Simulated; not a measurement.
```xyz
24
Lattice="9.9943 0.0000 -0.8617 0.0000 4.6358 0.0000 0.4939 0.0000 5.6346" Properties=species:S:1:pos:R:3 pbc="T T T"
Sn     1.5394     2.3270     3.6372
Ti     6.6121     2.3582     3.3024
Ti     3.9654     2.2779     1.5083
Ti     8.8583     2.3126     1.0312
Sn     4.1986     4.6449     4.3838
Ti     9.1202     4.6761     3.8569
Ti     1.2787    -0.0400     0.8781
Ti     6.3801    -0.0053     0.4935
O      0.7559     1.0024     4.9915
O      5.9505     1.0954     4.5153
O      4.7102     3.5682     0.2968
O      9.6529     3.5460    -0.1397
O      4.9821     3.3203     3.0295
O      9.7818     3.4133     2.6440
O      0.5339     1.2503     2.0896
O      5.5855     1.2282     1.6644
O      2.5013     3.6101     4.8819
O      7.5273     3.5677     4.3672
O      2.9385     1.1087     0.4304
O      7.9421     1.0402     0.0056
O      3.2367     1.2922     3.1391
O      8.2050     1.2498     2.7922
O      2.3056     3.4266     1.9561
O      7.2963     3.3581     1.5191
```

Levels used, each named beside its values: PBE (plane waves to 420 eV, PAW); HSE06 (plane waves to 420 eV, PAW). Geometries and values that name no level are of the first. Scalar-relativistic, without spin–orbit coupling; the runs are not spin-polarised. Its k-point mesh 2×4×4, Fermi–Dirac width 0.01 eV. HSE06 ran on meshes of its own (2×3×3); its edges and gaps are taken over the mesh and over extra points off it, mostly where PBE has its edges.

**Question.** Give the composition and order of this alloy cell, and its volume, bond lengths and gap.

**Answer.** A 24-atom cell of (Ti,Sn)O2 started in the monoclinic (baddeleyite) structure, site fractions Ti 0.750, Sn 0.250, short-range order +0.05 among the nearest mixed sites of the first mixed sublattice (0 is random, a negative value favours unlike neighbours), space group P2_1 at the end, its cell sheared by up to 10° against the end member's.
volume per atom: 10.96 Å³
O–Ti bonds (within 1.22 times the sum of covalent radii): 2.000 Å on average, from 1.853 to 2.239 (36)
O–Sn bonds (within 1.22 times the sum of covalent radii): 2.080 Å on average, from 2.030 to 2.150 (12)
check of the structure type: not passed: over a tenth of the atoms count other neighbours than the ideal type within 1.2 times their shortest bond (scaled by covalent radii), so no mixing enthalpy is given
PBE gap over the mesh and listed points off it: 2.48 eV
HSE06 gap (2×3×3 mesh): 4.05 eV
